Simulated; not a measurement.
A periodic model of liquid or glassy (it is in mid-quench) Si$_{24}$O$_{47}$F$_{2}$: The frame is taken from the quench, at a set temperature of 1440 K (mean kinetic temperature of the ramp that ends there 1459 K), run with the CHGNet potential and a short-range wall. O and F atoms were pushed apart under 1.9 Å during the dynamics, to hinder bonds among them. The volume is set by the preparation, not predicted. It is a model cell: composition and starting density were chosen by hand, and all elements were melted together. The stretch lasted under a few ps.

```
CELL_PARAMETERS angstrom
     10.34942     0.00000     0.00000
      0.00000    10.34942     0.00000
      0.00000     0.00000    10.34942
ATOMIC_POSITIONS crystal
  Si 0.06546 0.59530 0.67416
  Si 0.52811 0.10553 0.20184
  Si 0.85758 0.43315 0.14484
  Si 0.02804 0.05728 0.21483
  Si 0.60350 0.07048 0.45284
  Si 0.92794 0.85556 0.57551
  Si 0.81123 0.28257 0.90811
  Si 0.50353 0.36365 0.54027
  Si 0.70074 0.53112 0.79591
  Si 0.10148 0.52133 0.26979
  Si 0.20347 0.38625 0.52450
  Si 0.57676 0.41372 0.27679
  Si 0.94252 0.65274 0.93396
  Si 0.89972 0.09659 0.46468
  Si 0.88425 0.89256 0.06112
  Si 0.98522 0.29449 0.64829
  Si 0.64207 0.90469 0.68317
  Si 0.40880 0.78181 0.77637
  Si 0.32118 0.46908 0.10192
  Si 0.96266 0.79110 0.30541
  Si 0.28986 0.95925 0.89151
  Si 0.27801 0.16549 0.09491
  Si 0.42109 0.52485 0.79870
  Si 0.66160 0.04636 0.92840
  O  0.12362 0.26891 0.57594
  O  0.72455 0.44624 0.20497
  O  0.20095 0.57097 0.13256
  O  0.87837 0.21244 0.56202
  O  0.98398 0.43374 0.25130
  O  0.45381 0.46809 0.18132
  O  0.57014 0.46771 0.42536
  O  0.35343 0.48753 0.93997
  O  0.79935 0.86141 0.67055
  O  0.72670 0.17034 0.87436
  O  0.56350 0.77578 0.72505
  O  0.35766 0.81620 0.91951
  O  0.08567 0.91105 0.27802
  O  0.06310 0.63695 0.82911
  O  0.75658 0.92625 0.97740
  O  0.52961 0.01252 0.32425
  O  0.81170 0.64635 0.83873
  O  0.16428 0.46315 0.39504
  O  0.47818 0.40663 0.68385
  O  0.86357 0.29540 0.05595
  O  0.96335 0.45072 0.62420
  O  0.98759 0.99122 0.55422
  O  0.56569 0.58308 0.84830
  O  0.86313 0.80459 0.18462
  O  0.01919 0.73738 0.63724
  O  0.57953 0.25546 0.23202
  O  0.26551 0.32117 0.09274
  O  0.34246 0.93732 0.74278
  O  0.73411 0.41519 0.88209
  O  0.93071 0.54953 0.03747
  O  0.59285 0.00571 0.79646
  O  0.33502 0.65158 0.75574
  O  0.59161 0.96988 0.54996
  O  0.37835 0.10120 0.18881
  O  0.99408 0.79124 0.98941
  O  0.54743 0.21109 0.51273
  O  0.04440 0.66740 0.29697
  O  0.13071 0.12498 0.12959
  O  0.18607 0.50928 0.63538
  O  0.59126 0.09631 0.05918
  O  0.94798 0.28807 0.80664
  O  0.97855 0.14553 0.33479
  O  0.29442 0.10565 0.94037
  O  0.91387 0.02945 0.12693
  O  0.74675 0.08710 0.39139
  O  0.34871 0.34340 0.47240
  O  0.87782 0.79968 0.42254
  F  0.13020 0.92254 0.90161
  F  0.70245 0.53050 0.63953
```

Method: PBE, scalar-relativistic without spin-orbit coupling (plane waves to 420 eV, PAW). Sampling: the zone centre alone; Fermi-Dirac width 0.1 eV; no spin polarisation.

Question: What static pressure (without the ions' kinetic part) does the frame have on this sampling and cutoff?

Answer: 28.2 kbar

Question: Give the DFT forces beside those of the CHGNet potential, and the mean absolute difference of the components.

Answer: 
```json
[
 {"atom": "Si1", "Fx": "-2.93", "Fy": "-2.72", "Fz": "2.64", "Fx CHGNet": "-2.70", "Fy CHGNet": "-2.77", "Fz CHGNet": "2.55"},
 {"atom": "Si2", "Fx": "1.89", "Fy": "2.62", "Fz": "-0.27", "Fx CHGNet": "2.13", "Fy CHGNet": "2.68", "Fz CHGNet": "-0.13"},
 {"atom": "Si3", "Fx": "6.33", "Fy": "-0.02", "Fz": "-3.11", "Fx CHGNet": "6.33", "Fy CHGNet": "-0.11", "Fz CHGNet": "-2.88"},
 {"atom": "Si4", "Fx": "3.06", "Fy": "-2.04", "Fz": "4.47", "Fx CHGNet": "2.88", "Fy CHGNet": "-1.89", "Fz CHGNet": "4.26"},
 {"atom": "Si5", "Fx": "0.20", "Fy": "6.31", "Fz": "-5.28", "Fx CHGNet": "0.03", "Fy CHGNet": "6.32", "Fz CHGNet": "-5.44"},
 {"atom": "Si6", "Fx": "-2.03", "Fy": "-5.66", "Fz": "0.00", "Fx CHGNet": "-2.04", "Fy CHGNet": "-5.64", "Fz CHGNet": "0.03"},
 {"atom": "Si7", "Fx": "6.24", "Fy": "4.35", "Fz": "-0.30", "Fx CHGNet": "6.09", "Fy CHGNet": "4.22", "Fz CHGNet": "-0.39"},
 {"atom": "Si8", "Fx": "-2.61", "Fy": "-2.08", "Fz": "-4.35", "Fx CHGNet": "-2.80", "Fy CHGNet": "-2.11", "Fz CHGNet": "-4.55"},
 {"atom": "Si9", "Fx": "2.46", "Fy": "5.17", "Fz": "-0.80", "Fx CHGNet": "2.30", "Fy CHGNet": "5.27", "Fz CHGNet": "-0.08"},
 {"atom": "Si10", "Fx": "1.99", "Fy": "4.83", "Fz": "-1.75", "Fx CHGNet": "2.14", "Fy CHGNet": "4.86", "Fz CHGNet": "-1.52"},
 {"atom": "Si11", "Fx": "2.48", "Fy": "3.24", "Fz": "-1.01", "Fx CHGNet": "2.88", "Fy CHGNet": "3.34", "Fz CHGNet": "-0.81"},
 {"atom": "Si12", "Fx": "0.13", "Fy": "-1.61", "Fz": "-3.51", "Fx CHGNet": "0.01", "Fy CHGNet": "-1.73", "Fz CHGNet": "-3.68"},
 {"atom": "Si13", "Fx": "0.86", "Fy": "2.19", "Fz": "-4.51", "Fx CHGNet": "0.94", "Fy CHGNet": "1.96", "Fz CHGNet": "-4.60"},
 {"atom": "Si14", "Fx": "-0.92", "Fy": "1.06", "Fz": "-2.86", "Fx CHGNet": "-0.96", "Fy CHGNet": "0.89", "Fz CHGNet": "-2.84"},
 {"atom": "Si15", "Fx": "0.68", "Fy": "-1.86", "Fz": "-1.39", "Fx CHGNet": "0.98", "Fy CHGNet": "-1.49", "Fz CHGNet": "-1.64"},
 {"atom": "Si16", "Fx": "-2.48", "Fy": "2.60", "Fz": "1.49", "Fx CHGNet": "-2.24", "Fy CHGNet": "2.36", "Fz CHGNet": "1.31"},
 {"atom": "Si17", "Fx": "0.91", "Fy": "-0.52", "Fz": "0.51", "Fx CHGNet": "1.00", "Fy CHGNet": "-0.45", "Fz CHGNet": "0.44"},
 {"atom": "Si18", "Fx": "0.84", "Fy": "5.02", "Fz": "-0.20", "Fx CHGNet": "0.87", "Fy CHGNet": "4.31", "Fz CHGNet": "-0.32"},
 {"atom": "Si19", "Fx": "-0.58", "Fy": "-0.08", "Fz": "-3.53", "Fx CHGNet": "-0.75", "Fy CHGNet": "-0.10", "Fz CHGNet": "-3.89"},
 {"atom": "Si20", "Fx": "3.86", "Fy": "2.65", "Fz": "-5.63", "Fx CHGNet": "4.13", "Fy CHGNet": "2.43", "Fz CHGNet": "-5.63"},
 {"atom": "Si21", "Fx": "-3.01", "Fy": "-2.23", "Fz": "-2.04", "Fx CHGNet": "-2.58", "Fy CHGNet": "-2.26", "Fz CHGNet": "-1.84"},
 {"atom": "Si22", "Fx": "-2.63", "Fy": "0.70", "Fz": "-2.44", "Fx CHGNet": "-2.52", "Fy CHGNet": "0.72", "Fz CHGNet": "-2.28"},
 {"atom": "Si23", "Fx": "1.08", "Fy": "-1.08", "Fz": "2.56", "Fx CHGNet": "1.09", "Fy CHGNet": "-0.86", "Fz CHGNet": "2.60"},
 {"atom": "Si24", "Fx": "0.41", "Fy": "-2.72", "Fz": "2.27", "Fx CHGNet": "0.19", "Fy CHGNet": "-2.79", "Fz CHGNet": "2.29"},
 {"atom": "O25", "Fx": "-0.52", "Fy": "-2.46", "Fz": "1.23", "Fx CHGNet": "-0.65", "Fy CHGNet": "-2.56", "Fz CHGNet": "1.20"},
 {"atom": "O26", "Fx": "-4.35", "Fy": "1.36", "Fz": "2.42", "Fx CHGNet": "-4.27", "Fy CHGNet": "1.48", "Fz CHGNet": "2.40"},
 {"atom": "O27", "Fx": "0.20", "Fy": "-2.54", "Fz": "2.77", "Fx CHGNet": "0.31", "Fy CHGNet": "-2.61", "Fz CHGNet": "2.96"},
 {"atom": "O28", "Fx": "0.23", "Fy": "1.21", "Fz": "1.65", "Fx CHGNet": "0.28", "Fy CHGNet": "1.34", "Fz CHGNet": "1.78"},
 {"atom": "O29", "Fx": "-4.87", "Fy": "-2.89", "Fz": "-2.33", "Fx CHGNet": "-5.01", "Fy CHGNet": "-2.91", "Fz CHGNet": "-2.61"},
 {"atom": "O30", "Fx": "1.92", "Fy": "0.44", "Fz": "1.87", "Fx CHGNet": "1.99", "Fy CHGNet": "0.52", "Fz CHGNet": "2.09"},
 {"atom": "O31", "Fx": "-0.30", "Fy": "-1.77", "Fz": "0.65", "Fx CHGNet": "-0.23", "Fy CHGNet": "-1.81", "Fz CHGNet": "0.79"},
 {"atom": "O32", "Fx": "0.59", "Fy": "-0.21", "Fz": "-0.90", "Fx CHGNet": "0.57", "Fy CHGNet": "-0.33", "Fz CHGNet": "-0.56"},
 {"atom": "O33", "Fx": "-1.34", "Fy": "1.17", "Fz": "-0.47", "Fx CHGNet": "-1.41", "Fy CHGNet": "1.23", "Fz CHGNet": "-0.55"},
 {"atom": "O34", "Fx": "-0.64", "Fy": "-1.33", "Fz": "-1.52", "Fx CHGNet": "-0.55", "Fy CHGNet": "-1.18", "Fz CHGNet": "-1.51"},
 {"atom": "O35", "Fx": "-1.80", "Fy": "0.45", "Fz": "-0.74", "Fx CHGNet": "-1.88", "Fy CHGNet": "0.49", "Fz CHGNet": "-0.62"},
 {"atom": "O36", "Fx": "0.92", "Fy": "0.15", "Fz": "4.42", "Fx CHGNet": "0.95", "Fy CHGNet": "0.66", "Fz CHGNet": "5.00"},
 {"atom": "O37", "Fx": "-2.87", "Fy": "0.67", "Fz": "-0.10", "Fx CHGNet": "-2.83", "Fy CHGNet": "0.60", "Fz CHGNet": "-0.02"},
 {"atom": "O38", "Fx": "0.27", "Fy": "-2.53", "Fz": "-0.18", "Fx CHGNet": "0.15", "Fy CHGNet": "-2.87", "Fz CHGNet": "0.05"},
 {"atom": "O39", "Fx": "-0.71", "Fy": "0.34", "Fz": "-1.11", "Fx CHGNet": "-0.73", "Fy CHGNet": "0.38", "Fz CHGNet": "-1.13"},
 {"atom": "O40", "Fx": "1.02", "Fy": "-0.33", "Fz": "0.92", "Fx CHGNet": "1.06", "Fy CHGNet": "-0.37", "Fz CHGNet": "0.93"},
 {"atom": "O41", "Fx": "-0.83", "Fy": "-0.81", "Fz": "-0.07", "Fx CHGNet": "-0.82", "Fy CHGNet": "-0.97", "Fz CHGNet": "-0.07"},
 {"atom": "O42", "Fx": "0.45", "Fy": "-0.03", "Fz": "-0.04", "Fx CHGNet": "0.22", "Fy CHGNet": "0.09", "Fz CHGNet": "-0.23"},
 {"atom": "O43", "Fx": "-1.09", "Fy": "2.09", "Fz": "3.08", "Fx CHGNet": "-1.04", "Fy CHGNet": "2.35", "Fz CHGNet": "3.09"},
 {"atom": "O44", "Fx": "-0.21", "Fy": "1.00", "Fz": "0.73", "Fx CHGNet": "-0.12", "Fy CHGNet": "1.11", "Fz CHGNet": "0.74"},
 {"atom": "O45", "Fx": "0.17", "Fy": "2.31", "Fz": "0.44", "Fx CHGNet": "-0.05", "Fy CHGNet": "2.76", "Fz CHGNet": "0.36"},
 {"atom": "O46", "Fx": "0.16", "Fy": "2.45", "Fz": "-1.14", "Fx CHGNet": "0.19", "Fy CHGNet": "2.38", "Fz CHGNet": "-1.26"},
 {"atom": "O47", "Fx": "-2.66", "Fy": "-1.03", "Fz": "-0.28", "Fx CHGNet": "-2.49", "Fy CHGNet": "-1.03", "Fz CHGNet": "-0.32"},
 {"atom": "O48", "Fx": "-1.58", "Fy": "-1.15", "Fz": "1.49", "Fx CHGNet": "-1.58", "Fy CHGNet": "-1.25", "Fz CHGNet": "1.52"},
 {"atom": "O49", "Fx": "-0.71", "Fy": "2.36", "Fz": "-3.15", "Fx CHGNet": "-0.88", "Fy CHGNet": "2.63", "Fz CHGNet": "-3.70"},
 {"atom": "O50", "Fx": "-0.49", "Fy": "0.95", "Fz": "1.59", "Fx CHGNet": "-0.57", "Fy CHGNet": "1.07", "Fz CHGNet": "1.88"},
 {"atom": "O51", "Fx": "0.46", "Fy": "-0.36", "Fz": "0.60", "Fx CHGNet": "0.46", "Fy CHGNet": "-0.45", "Fz CHGNet": "0.65"},
 {"atom": "O52", "Fx": "0.37", "Fy": "-0.71", "Fz": "-2.15", "Fx CHGNet": "0.26", "Fy CHGNet": "-0.12", "Fz CHGNet": "-2.64"},
 {"atom": "O53", "Fx": "0.06", "Fy": "-2.73", "Fz": "0.70", "Fx CHGNet": "0.10", "Fy CHGNet": "-2.80", "Fz CHGNet": "0.71"},
 {"atom": "O54", "Fx": "-2.09", "Fy": "-4.61", "Fz": "4.76", "Fx CHGNet": "-2.18", "Fy CHGNet": "-4.65", "Fz CHGNet": "4.74"},
 {"atom": "O55", "Fx": "0.00", "Fy": "-0.82", "Fz": "-0.49", "Fx CHGNet": "0.05", "Fy CHGNet": "-0.88", "Fz CHGNet": "-0.58"},
 {"atom": "O56", "Fx": "0.44", "Fy": "-2.37", "Fz": "-1.92", "Fx CHGNet": "0.30", "Fy CHGNet": "-2.91", "Fz CHGNet": "-2.50"},
 {"atom": "O57", "Fx": "-0.34", "Fy": "-6.13", "Fz": "6.20", "Fx CHGNet": "-0.32", "Fy CHGNet": "-6.14", "Fz CHGNet": "6.22"},
 {"atom": "O58", "Fx": "-2.60", "Fy": "0.02", "Fz": "-0.60", "Fx CHGNet": "-2.81", "Fy CHGNet": "0.10", "Fz CHGNet": "-0.76"},
 {"atom": "O59", "Fx": "-3.37", "Fy": "1.43", "Fz": "0.75", "Fx CHGNet": "-3.50", "Fy CHGNet": "1.49", "Fz CHGNet": "1.10"},
 {"atom": "O60", "Fx": "0.93", "Fy": "0.51", "Fz": "0.37", "Fx CHGNet": "1.07", "Fy CHGNet": "0.43", "Fz CHGNet": "0.33"},
 {"atom": "O61", "Fx": "1.74", "Fy": "-2.93", "Fz": "0.46", "Fx CHGNet": "1.68", "Fy CHGNet": "-2.67", "Fz CHGNet": "0.47"},
 {"atom": "O62", "Fx": "2.14", "Fy": "0.86", "Fz": "-0.63", "Fx CHGNet": "2.16", "Fy CHGNet": "0.73", "Fz CHGNet": "-0.70"},
 {"atom": "O63", "Fx": "2.97", "Fy": "-1.19", "Fz": "-1.31", "Fx CHGNet": "2.86", "Fy CHGNet": "-0.99", "Fz CHGNet": "-1.39"},
 {"atom": "O64", "Fx": "-0.43", "Fy": "-1.34", "Fz": "-0.51", "Fx CHGNet": "-0.34", "Fy CHGNet": "-1.40", "Fz CHGNet": "-0.52"},
 {"atom": "O65", "Fx": "-0.88", "Fy": "-1.32", "Fz": "0.02", "Fx CHGNet": "-0.86", "Fy CHGNet": "-1.40", "Fz CHGNet": "0.15"},
 {"atom": "O66", "Fx": "0.13", "Fy": "-0.30", "Fz": "1.32", "Fx CHGNet": "0.19", "Fy CHGNet": "-0.34", "Fz CHGNet": "1.45"},
 {"atom": "O67", "Fx": "1.09", "Fy": "0.79", "Fz": "1.94", "Fx CHGNet": "1.05", "Fy CHGNet": "0.60", "Fz CHGNet": "2.01"},
 {"atom": "O68", "Fx": "-2.75", "Fy": "0.11", "Fz": "-3.11", "Fx CHGNet": "-2.73", "Fy CHGNet": "0.03", "Fz CHGNet": "-3.00"},
 {"atom": "O69", "Fx": "3.06", "Fy": "-0.54", "Fz": "1.89", "Fx CHGNet": "3.00", "Fy CHGNet": "-0.62", "Fz CHGNet": "1.81"},
 {"atom": "O70", "Fx": "0.94", "Fy": "0.70", "Fz": "2.19", "Fx CHGNet": "1.03", "Fy CHGNet": "0.69", "Fz CHGNet": "2.33"},
 {"atom": "O71", "Fx": "-2.27", "Fy": "1.64", "Fz": "7.18", "Fx CHGNet": "-2.27", "Fy CHGNet": "1.62", "Fz CHGNet": "7.45"},
 {"atom": "F72", "Fx": "3.17", "Fy": "1.76", "Fz": "-0.69", "Fx CHGNet": "2.77", "Fy CHGNet": "1.79", "Fz CHGNet": "-0.65"},
 {"atom": "F73", "Fx": "0.06", "Fy": "-0.49", "Fz": "0.80", "Fx CHGNet": "0.02", "Fy CHGNet": "-0.47", "Fz CHGNet": "0.13"}
]
```
(forces in eV/Å)
Mean absolute difference 0.134 eV/Å against an r.m.s. DFT component of 2.29 eV/Å.
